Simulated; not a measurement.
# LiNbO$_{3}$ (space group R3c, No. 161)

```
CELL_PARAMETERS angstrom
      2.59494     1.49819     4.67151
     -2.59494     1.49819     4.67151
      0.00000    -2.99637     4.67151
ATOMIC_POSITIONS crystal
  Li 0.28074 0.28074 0.28074
  Li 0.78074 0.78074 0.78074
  Nb 0.99950 0.99950 0.99950
  Nb 0.49950 0.49950 0.49950
  O  0.10960 0.35709 0.72016
  O  0.72016 0.10960 0.35709
  O  0.35709 0.72016 0.10960
  O  0.22016 0.85709 0.60960
  O  0.85709 0.60960 0.22016
  O  0.60960 0.22016 0.85709
```

Calculations: DFT with PBE, PAW potentials and a 420 eV plane-wave cutoff, scalar-relativistic without spin-orbit coupling. k-mesh 8×8×8 (Γ-centred); smearing 0.05 eV (Fermi–Dirac).

```json
{
 "volume_per_atom": "10.90 Å³",
 "density": "4.51 g/cm³",
 "band_gap": "3.54 eV, indirect, k = (0.125, 0.125, 0.125) in the run's primitive reciprocal basis → (0, 0.375, -0.375), near S₀ (band edges on the k-mesh)",
 "total_energy": "-1292.948 eV/atom (σ→0; compares only within this code and set-up)"
}
```

Whether these cells are dynamically stable was not tested.
